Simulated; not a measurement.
Cell and atoms of amorphous Sn$_{18}$O$_{36}$: The frame is taken from the quench, at a set temperature of 300 K (mean kinetic temperature of the stretch 308 K), run with the CHGNet potential and a short-range wall. O atoms were pushed apart under 1.9 Å during the dynamics, to hinder bonds among them. The volume is set by the preparation, not predicted. It is a model cell: composition and starting density were chosen by hand, and all elements were melted together. Levels lie close to the Fermi energy in this frame, and no moments were tried. The stretch lasted under a few ps.

```xyz
54
Lattice="9.1024 0.0000 0.0000 0.0000 9.1024 0.0000 0.0000 0.0000 9.1024" Properties=species:S:1:pos:R:3 pbc="T T T"
Sn     5.6970     2.8696     4.3316
Sn     7.3675     4.3498     1.2435
Sn     1.5616     7.6359     5.7446
Sn     8.3413     8.4873     3.6069
Sn     5.9427     6.3147     8.1191
Sn     1.6299     1.6971     8.4202
Sn     5.1197     7.7103     2.1325
Sn     4.5146     6.1764     5.0365
Sn     2.3267     3.5214     5.6766
Sn     2.8395     1.2730     3.1137
Sn     8.9697     6.8156     0.1430
Sn     7.8969     1.3402     6.1462
Sn     4.2718     3.0208     0.6062
Sn     7.2301     0.6566     0.1832
Sn     4.1701     0.2193     7.0077
Sn     1.9967     5.6568     2.5648
Sn     8.9364     2.7023     3.3562
Sn     2.7031     5.6822     8.2879
O      6.2874     2.7610     0.3687
O      2.3799     1.7142     1.2230
O      2.9444     4.4741     1.0357
O      6.1945     6.2764     6.1238
O      3.2559     8.5302     2.5551
O      6.4709     7.6695     3.5761
O      1.8036     3.7234     7.7403
O      6.6030     2.7725     6.0777
O      7.4636     7.7532     8.3858
O      4.2632     4.1129     5.0757
O      0.8423     0.8942     3.4308
O      7.7181     5.1334     8.4903
O      3.6665     8.1225     5.3758
O      7.3126     1.2117     4.0880
O      1.0219     6.5744     7.6199
O      4.4651     4.7354     8.2496
O      9.0004     5.4474     1.7977
O      0.9099     7.1581     3.8752
O      3.6787     1.8148     8.1875
O      1.9220     6.7731     0.8343
O      7.2085     3.8656     3.3824
O      8.7157     2.5627     1.3214
O      4.0791     7.4404     8.1581
O      8.8071     8.6807     5.6823
O      6.0346     6.0865     1.1454
O      0.3882     2.7912     5.4004
O      1.6956     3.9057     3.6065
O      8.7219     1.2859     8.0397
O      8.4508     8.5827     1.5468
O      2.6966     5.7369     6.0158
O      2.0019     0.1158     7.2931
O      4.5055     2.4691     2.8186
O      6.1766     0.3630     7.2400
O      4.0244     6.1678     3.0528
O      5.6548     0.2960     1.2346
O      3.3883     1.7039     5.2231
```

Method: PBE, scalar-relativistic without spin-orbit coupling (plane waves to 420 eV, PAW). Sampling: the zone centre alone; Fermi-Dirac width 0.02 eV; no spin polarisation. One k-point is coarse where levels lie close to the Fermi energy, as here: forces can move by some tenths of an eV/Å on a denser mesh.

What static pressure (without the ions' kinetic part) does the frame have on this sampling and cutoff?

-1.27 GPa

Which atoms bear the largest forces, and how large is the r.m.s. force component?

Sn6 (2.17 eV/Å along [-0.38, 0.54, 0.75]), Sn3 (2.00 eV/Å along [-0.10, 0.20, 0.98]), O33 (1.96 eV/Å along [-0.25, 0.31, -0.92]), Sn11 (1.77 eV/Å along [0.07, -0.11, 0.99]), O49 (1.66 eV/Å along [0.50, -0.58, -0.65]), O50 (1.61 eV/Å along [-0.28, -0.08, -0.96]), O25 (1.60 eV/Å along [0.02, -0.63, -0.77]), O34 (1.55 eV/Å along [0.87, -0.07, -0.49]). The r.m.s. component is 0.65 eV/Å.
